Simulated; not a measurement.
**Rh: response to strain**

Take Rh in the fcc (Cu type) structure (space group Fm-3m, No. 225; a = 3.782 Å; relaxed with 0.1 eV smearing) as the base. Axes: x, y, z lie along the cube axes.

Strains are applied to the cell and any free atomic positions relax; under biaxial strain the out-of-plane vector relaxes too.

Level of theory: PBEsol/PAW, scalar-relativistic without spin-orbit coupling.

Candidates:
(a) biaxial strain +0.42 %, plane normal [111], relaxed out of plane
(b) biaxial strain −1.67 %, plane normal [111], relaxed out of plane
(c) biaxial strain +2.08 %, plane normal [111], relaxed out of plane

Order them by out-of-plane strain, highest first.

(b) biaxial strain −1.67 %, plane normal [111], relaxed out of plane (+0.92 %), (a) biaxial strain +0.42 %, plane normal [111], relaxed out of plane (-0.23 %), (c) biaxial strain +2.08 %, plane normal [111], relaxed out of plane (-1.10 %)

No phonon test of stability was made. The final runs are not spin-polarised. Rh lies near a magnetic instability that expansion can trigger; it was not tested.
